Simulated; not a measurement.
**Stackings of WSe2 on MoSe2**

Shifts are of the upper layer in fractions of its own cell; each row is held in its registry by symmetry or ends near it. The vacuum step is the top level less the bottom one. Sheets (MoSe2 trigonal-prismatic (1H); WSe2 trigonal-prismatic (1H); layers strained to one cell).

Values marked by level come from PBE+D3(BJ) (plane waves to 420 eV, PAW); PBE (plane waves to 420 eV, PAW); r2SCAN (plane waves to 500 eV, PAW). Geometries and values that name no level are of the first. Scalar-relativistic, without spin–orbit coupling; the runs are not spin-polarised; with elements this heavy it can move edges by tenths of an eV. A dipole correction is on.

```
registry and contact                                                      space group  spacing (Å)  energy over the lowest (meV/Å²)  vacuum step (eV)  PBE gap (eV)
------------------------------------------------------------------------  -----------  -----------  -------------------------------  ----------------  ------------
antiparallel, no shift; facing atoms over hollows or bridges                     P3m1         3.03                              0.0             -0.04          1.17
antiparallel, shifted by (1/3,2/3); facing Se atop Se                            P3m1         3.62                             11.1             -0.02          1.32
antiparallel, shifted by (2/3,1/3); facing atoms over hollows or bridges         P3m1         3.11                              3.3             -0.05          1.27
parallel, no shift; facing Se atop Se                                            P3m1         3.66                              ___             -0.02          1.31
parallel, shifted by (1/3,2/3); facing atoms over hollows or bridges             P3m1         3.04                              0.4             -0.12          1.24
parallel, shifted by (2/3,1/3); facing atoms over hollows or bridges             P3m1         3.05                              0.6             +0.02          1.18
```

Q: Fill in the missing entries.

A: 
- parallel, no shift; facing Se atop Se, energy over the lowest (meV/Å²): 11.7
